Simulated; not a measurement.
Base system: HfOs in the CsCl type structure (space group Pm-3m, No. 221; a = 3.2241 Å; relaxed with 0.1 eV smearing). Axes: x, y, z lie along the cube axes.

Computed with PBEsol, scalar-relativistic without spin-orbit coupling.

One thing is altered: the cell is scaled by 1.0282 in all directions; the atoms relax in the strained cell.

Task: Predict the stress tensor and what it implies for the stiffness.

Result: Stress of the strained cell less that of the base (GPa, compression positive):
```
  -16.7     0.0     0.0
    0.0   -16.7     0.0
    0.0     0.0   -16.7
```

Then B = −ΔP/(ΔV/V₀) with ΔV/V₀ = 0.0870 gives secant stiffness values (nonlinear terms included at this strain): B ≈ 192 GPa.

As a check, the harmonic strain energy −½ V₀ Δσ:ε is 74 meV/atom; the computed energy rise is 82 meV/atom.

Stability against distortions was not tested. The final runs are not spin-polarised.
